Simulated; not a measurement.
Consider KBr in the rock salt structure (space group Fm-3m, No. 225; a = 6.7055 Å). Axes: x, y, z lie along the cube axes.

Perturbation: tensile biaxial strain of 2.00 % in the plane normal to [001], as in epitaxy on a mismatched substrate; the out-of-plane cell vector and the atoms relax.

All numbers come from PBE, PAW, 420 eV (no SOC).

Problem. Give the band edges at the high-symmetry points of the new zone, measured from its valence-band maximum.

Solution. 
| point | valence edge (eV) | conduction edge (eV) |
|---|---|---|
| Γ | 0.00 | 4.23 |
| X | -0.24 | 5.95 |
| P | -0.50 | 7.33 |
| N | -0.28 | 6.41 |
| M | -0.28 | 5.91 |
| S | -0.30 | 6.48 |
| S₀ | -0.30 | 6.48 |
| R | -0.45 | 7.11 |
| G | -0.45 | 7.11 |

The gap is 4.23 eV, direct at Γ.

Stability against distortions was not tested. Labels are those of the standard path for the cell's own space group.
